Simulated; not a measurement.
**Response to strain in GaCuSe2**

Start from GaCuSe₂ in the chalcopyrite structure (space group I-42d, No. 122).

```xyz
8
Lattice="-2.7542 2.7542 5.4808 2.7542 -2.7542 5.4808 2.7542 2.7542 -5.4808" Properties=species:S:1:pos:R:3 pbc="T T T"
Ga     0.0000     0.0000     5.4808
Ga     2.7542     0.0000     2.7404
Cu     0.0000     0.0000     0.0000
Cu     0.0000     2.7542     2.7404
Se     1.4273     1.3771     6.8509
Se     4.1313     1.3269    -1.3702
Se     1.3269     1.3771     1.3702
Se    -1.3771     1.4273     4.1106
```

Cartesian axes are those of the cell as printed.

Strains are applied to the cell and any free atomic positions relax.

The values are results of LDA, no spin-orbit coupling, not measurements.

Notes on the quantities. energy relative to the base: free energy F.

```tsv
uniaxial strain ε_zz (%)	energy relative to the base (meV/atom)
-3	6.3
-2.25	3.5
-1.5	1.6
-0.75	?
0	0.0
```

### Question
Fit ΔE = Aε² + Bε³ (ε in %) to the rows shown and predict the withheld row.

### Answer
Least squares on the printed values gives A = 0.693 and B = -0.0022 meV/atom (largest residual 0.0 meV/atom); this predicts 0.4 meV/atom, and the run gives 0.4 meV/atom, in agreement.

Whether these cells are dynamically stable was not tested. All final runs are without spin polarisation.
